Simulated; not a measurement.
Input and output of a self-consistent single point for TiTe2 (P1, 3 atoms in the cell) (unnamed code).

Method of the run: LDA (PW92), default PAW files made with PBE (plane waves; the unnamed code).

```xyz
3
Lattice="3.8242 0.0000 0.0000 -1.9121 3.3119 0.0000 0.0000 0.0000 6.7183" Properties=species:S:1:pos:R:3 pbc="T T T"
Ti    -0.0173     0.0028    -0.0011
Te     1.9251     1.0955     5.0386
Te     0.0044     2.2135     1.6808
```

Reference input (self-consistent single point, DFT, PBE, plane waves, default PAW files): basis.ecutwfc = 420 eV; kpoints.mp_grid.grid = 6 6 3; hamiltonian.xc = pbe; hamiltonian.pseudopotentials = {kind: paw} (the program's default PAW files); scf.occupations.method = gaussian; scf.occupations.width = 0.136 eV. This run's input differs from it in these lines:

Unnamed-code input:
```diff
@@ -15,3 +15,3 @@
 hamiltonian:
-  xc: pbe
+  xc: lda
   pseudopotentials: { kind: paw }
```

The program printed (abridged):

```
SCF iter   1: F=—  HF=-16106.737211 eV  |F-HF|=—  |Δ(HF+E_count)|=         —  Δρ=5.74e-3  dr2=1.64e-2  ethr=1.77e-3  ⟨swp⟩=5.6  Hψ=6601  notcnv=0
all-band conjugate gradients solve this SCF's bands
preconditioner: auto → LDOS
SCF iter   2: F=—  HF=-16106.735288 eV  |F-HF|=—  |Δ(HF+E_count)|=   1.92e-3  Δρ=4.26e-3  dr2=2.19e-2  ethr=3.73e-5  ⟨swp⟩=2.0  Hψ=3399  notcnv=0  defer=4
SCF iter   3: F=—  HF=-16106.732436 eV  |F-HF|=—  |Δ(HF+E_count)|=   2.85e-3  Δρ=1.36e-3  dr2=2.39e-3  ethr=3.73e-5  ⟨swp⟩=3.0  Hψ=3009  notcnv=0  defer=4
SCF iter   4: F=—  HF=-16106.732080 eV  |F-HF|=—  |Δ(HF+E_count)|=   3.56e-4  Δρ=2.03e-4  dr2=3.64e-5  ethr=5.43e-6  ⟨swp⟩=2.2  Hψ=2646  notcnv=0  defer=4
SCF iter   5: F=—  HF=-16106.732069 eV  |F-HF|=—  |Δ(HF+E_count)|=   1.10e-5  Δρ=2.13e-5  dr2=5.35e-7  ethr=8.27e-8  ⟨swp⟩=3.0  Hψ=2789  notcnv=0  defer=4
SCF iter   6: F=-16106.732069 eV  HF=-16106.732069 eV  |F-HF|=1.45e-8  |Δ(HF+E_count)|=   6.83e-8  Δρ=3.96e-6  dr2=2.19e-8  ethr=2.27e-10  ⟨swp⟩=7.1  Hψ=6378  notcnv=0
SCF 1 converged in 6 iterations: F = -16106.732069 eV  dr2 = 2.19e-8
Free energy (F): -16106.732069 eV
Internal energy: -16106.716912 eV  (E = F + TS)
E sigma→0 (E₀):  -16106.724491 eV
Entropy (-TS):   -0.015157 eV (-5.052 meV/atom)
Fermi energy:    9.059994 eV
--- Forces (eV/Å), atoms counted from 1 ---
  atom   1  Ti     0.11943643    -0.02028772     0.01914846
  atom   2  Te    -0.07831961     0.03995221     0.21754649
  atom   3  Te    -0.04110468    -0.01966671    -0.23669947
--- Stress (GPa, compression-positive) ---
       -4.804729      -0.035679       0.113331
       -0.035679      -4.914494      -0.181798
        0.113331      -0.181798      -4.221555
  P = ⅓ Tr σ = -4.6469 GPa (-46.469 kbar)
  The stress holds the Pulay correction. Without it, at fixed plane waves, as pw.x and ABINIT print it: P = -4.6829 GPa
```

The run converged in 6 iterations. Against the reference run the pressure goes from 0.02 to -4.65 GPa and the largest force goes from 0.181 to 0.241 eV/Å.

The starting cell comes from a database of computed structures (which also holds hypothetical and non-ambient phases and stackings), without a prior relaxation at this level. Its atoms were displaced at random from the sites of space group no. 164. Spin-orbit coupling is off. Spin polarisation is off, so a magnetic state, if there is one, cannot be reached. With a pressure of about -5 GPa the cell is away from its equilibrium volume at this level. The unnamed code's pressure includes its estimate of the finite-basis (Pulay) stress.
